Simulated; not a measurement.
A computed series for Pd: response to strain

The parent structure is Pd in the fcc (Cu type) structure (space group Fm-3m, No. 225; a = 3.945 Å; relaxed with 0.1 eV smearing). Axes: x, y, z lie along the cube axes.

Strains are applied to the cell and any free atomic positions relax.

Computed with PBE, PAW, 420 eV (spin-orbit coupling left out), earlier PAW set.

Candidates:
(a) uniaxial strain ε_zz = +1.82 %
(b) uniaxial strain ε_zz = −0.66 %
(c) uniaxial strain ε_xx = −3.45 %

Notes on the quantities. energy relative to the base: free energy F.

Question: Order them by energy relative to the base, highest first.

Answer: (c) uniaxial strain ε_xx = −3.45 % (+12 meV/atom), (a) uniaxial strain ε_zz = +1.82 % (+3.1 meV/atom), (b) uniaxial strain ε_zz = −0.66 % (+0.4 meV/atom)

No phonon test of stability was made. All final runs are without spin polarisation. Pd lies near a magnetic instability that expansion can trigger; it was not tested.
